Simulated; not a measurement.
Take MgS in the rock salt structure (space group Fm-3m, No. 225; a = 5.230 Å) as the base. Axes: x, y, z lie along the cube axes.

The values are results of PBE, without spin-orbit coupling, not measurements.

One thing is altered: the cell is compressed by 1.50 % along z with no lateral relaxation, atoms relaxed at fixed cell.

Q: Predict the stress tensor and what it implies for the stiffness.

A: Stress of the strained cell less that of the base (GPa, compression positive):
```
   0.65    0.00    0.00
   0.00    0.65    0.00
   0.00    0.00    2.28
```

Then −Δσ_ii/ε with ε = -0.0150 gives secant stiffness values (nonlinear terms included at this strain): C33 ≈ 152 GPa, C13 ≈ 43 GPa and C23 ≈ 43 GPa.

Stability against distortions was not tested.
